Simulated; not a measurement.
We consider TeO2 (Pbca, No. 61), described by r²SCAN (PAW).

Settings: plane-wave cutoff 560 eV, 6×6×4 k mesh (along the axes of the cell as run), Fermi–Dirac smearing 0.01 eV, scalar-relativistic PAW data made under PBE.

Properties against volume:

Shape and atoms are relaxed at each volume.

```csv
V (Å³/atom),P (GPa),direct gap at Γ (eV)
15.290,1.26,2.606
15.608,0.56,2.651
15.927,0.00,2.699
16.245,-0.45,2.747
16.564,-0.80,2.798
```

A straight line through the gaps at Γ against ln V gives a volume deformation potential dE_g(Γ)/d ln V of 2.4 eV: the gap at Γ narrows under compression.

Spin–orbit coupling is not included.
